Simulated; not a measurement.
## ZnCu2SnS4, element substitutions

The reference is ZnCu$_{2}$SnS$_{4}$ (space group I-4, No. 82).

ZnCu₂SnS₄ is taken in the tetragonal space group I-4 (No. 82), Pearson symbol tI16. Cell: a = b = 5.4141 Å, c = 10.8216 Å, α = β = γ = 90.00°. Cu1 on 2a is coordinated by 4 S at 2.302 Å (tetrahedral). Cu2 on 2c is surrounded by 4 S at 2.299 Å (tetrahedral). Zn on 2d sees 4 S at 2.341 Å (tetrahedral). Sn on 2b sees 4 S at 2.439 Å (tetrahedral). S on 8g is coordinated by 2 Cu at 2.299–2.302 Å and 1 Zn at 2.341 Å and 1 Sn at 2.439 Å (tetrahedral). (Neighbours: up to the widest gap in distance over summed covalent radii, below 1.35, at either atom; cation-cation and far metal-metal contacts left out.)
(The calculation used a cell of 8 atoms; values per cell refer to that cell.)

Each row replaces one element on all its sites; cell and atoms are relaxed.

Computed with Kohn–Sham DFT with the r2SCAN functional, run with PAW and 500 eV plane waves, spin-orbit coupling left out.

```tsv
change	band gap	c/a ratio	density
base	0.47 eV	1.999	4.60 g/cm³
Zn → Re	zero	2.025	5.65 g/cm³
Sn → Pd	zero	2.015	4.82 g/cm³
S → Cl	0.61 eV	1.495	3.62 g/cm³
```

Stability against distortions was not tested. As relaxed here, Cu2ReSnS4, ZnCu2PdS4 and ZnCu2SnCl4 are hypothetical phases, not in the database extracts checked. No Hubbard U is applied. All final runs are without spin polarisation. An odd electron count without spin: Cu2ReSnS4. ZnCu2SnCl4 changed shape or symmetry markedly on relaxing and may have left the parent's structure type. Cu2ReSnS4 and ZnCu2PdS4 have a high density of states at the Fermi level and may be magnetic at this level.
